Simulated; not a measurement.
Start from ZrO₂ in the fluorite structure (space group Fm-3m, No. 225; a = 5.116 Å). Axes: x, y, z lie along the cube axes.

One thing is altered: tensile biaxial strain of 3.19 % in the plane normal to [111], as in epitaxy on a mismatched substrate; the out-of-plane cell vector and the atoms relax.

Levels (PAW): PBE (420 eV, no spin-orbit coupling); PBE+SOC (420 eV, noncollinear with spin-orbit coupling).

The geometry is relaxed with PBE.

PBE band gap: 3.27 eV
PBE gap character: indirect, F → Γ
PBE width of the top valence band: 1.57 eV
PBE smallest direct gap: 3.68 eV

With PBE+SOC at the same geometry, the band gap is still 3.27 eV; the gap character remains indirect, F → Γ; the width of the top valence band shrinks by 0.043 eV (1.57 eV → 1.52 eV); the smallest direct gap stays 3.68 eV.

Single points use the geometry relaxed with PBE. The spin-orbit shifts are approximate. Stability against distortions was not tested. This is not the structure that ZrO2 has at room temperature and ambient pressure. k-point labels follow each cell's own Brillouin zone.
